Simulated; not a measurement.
## One structure in several materials: (110) film, 4 layers, bare

All values below come from PBE (plane waves to 420 eV, PAW).

Model cells with vacuum, each cut from its own PBE crystal and relaxed in the symmetry of the start; in-plane lattice held, smallest surface cell. Spin was allowed only where a name says so.

No spin-orbit coupling.

```csv
material,work function (eV)
Al (fcc),4.16
Au (fcc),…
Cu (fcc),…
Pb (fcc),3.65
Ca (fcc),2.74
Ag (fcc),4.15
```

Complete the blanks.


- Au (fcc), work function (eV): 4.96
- Cu (fcc), work function (eV): 4.44
